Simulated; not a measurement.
Take MgB2 (space group P6/mmm, No. 191; relaxed with 0.1 eV smearing) as the base.

```xyz
3
Lattice="3.0753 0.0000 0.0000 -1.5377 2.6633 0.0000 0.0000 0.0000 3.5248" Properties=species:S:1:pos:R:3 pbc="T T T"
Mg     0.0000     0.0000     0.0000
B      1.5377     0.8878     1.7624
B      0.0000     1.7755     1.7624
```

Cartesian axes are those of the cell as printed.

Method: PBE, PAW, 420 eV (no SOC).

One thing is altered: the cell is scaled by 1.0300 in all directions, atoms relaxed at fixed cell.

Task: Predict the stress tensor and what it implies for the stiffness.

Result: Stress of the strained cell less that of the base (GPa, compression positive):
```
  -13.1     0.0     0.0
    0.0   -13.1     0.0
    0.0     0.0    -8.3
```

Then B = −ΔP/(ΔV/V₀) with ΔV/V₀ = 0.0927 gives secant stiffness values (nonlinear terms included at this strain): B (at held cell shape, above the free-shape value) ≈ 124 GPa.

As a check, the harmonic strain energy −½ V₀ Δσ:ε is 31 meV/atom; the computed energy rise is 34 meV/atom.

Stability against distortions was not tested. All final runs are without spin polarisation.
